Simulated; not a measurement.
Start from ZnCu2SnS4 (space group I-4, No. 82; a = 5.4141 Å, c = 10.8216 Å).

The values are results of r2SCAN (PAW; 500 eV plane waves; scalar-relativistic without spin-orbit coupling), not measurements.

Before the change:

| Property | Result |
|---|---|
| Volume per atom | 19.83 Å³ |
| Hole mass | 0.12 mₑ along c, 0.81 mₑ across (at Γ) |

One thing is altered: full substitution S → Cl; the structure is relaxed again.

Q: How does this affect the volume per atom?

A: The volume per atom grows by 6.155 Å³ to 25.98 Å³.

Q: What happens to the hole mass?

A: The hole mass changes from 0.12 mₑ along c, 0.81 mₑ across (at Γ) to 1.5 mₑ along k, 2.2 mₑ across (at M).

The levels and masses belong to the bands next to the band gap. Masses are band curvatures over ±0.01 Å⁻¹ around the edge. Along k means along the line from Γ to the band edge. Whether these cells are dynamically stable was not tested. As relaxed here, ZnCu2SnCl4 is a hypothetical phase, not in the database extracts checked. No Hubbard U is applied. The final runs are not spin-polarised. ZnCu2SnCl4 changed shape or symmetry markedly on relaxing and may have left the parent's structure type.
